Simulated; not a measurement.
## TlBr: response to strain

Take TlBr in the CsCl type structure (space group Pm-3m, No. 221) as the base.

```yaml
crystal:
  lattice:
    - [4.05322, 0.00000, 0.00000]
    - [0.00000, 4.05322, 0.00000]
    - [0.00000, 0.00000, 4.05322]
  atoms:
    - { symbol: Tl, position: [0.00000, 0.00000, 0.00000] }
    - { symbol: Br, position: [0.50000, 0.50000, 0.50000] }
```

Cartesian axes are those of the cell as printed.

Strains are applied to the cell and any free atomic positions relax.

Calculations: PBE (PAW, scalar-relativistic without spin-orbit coupling).

Notes on the quantities. energy relative to the base: free energy F.

```tsv
uniaxial strain ε_zz (%)	energy relative to the base (meV/atom)
-3	3.5
-2.5	2.4
-2	1.5
-1.5	0.8
-1	?
-0.5	0.1
0	0.0
```

Task: Fit ΔE = Aε² + Bε³ (ε in %) to the rows shown and predict the withheld row.

Result: Least squares on the printed values gives A = 0.341 and B = -0.016 meV/atom (largest residual 0.0 meV/atom); this predicts 0.4 meV/atom, and the run gives 0.4 meV/atom, in agreement.

Whether these cells are dynamically stable was not tested.
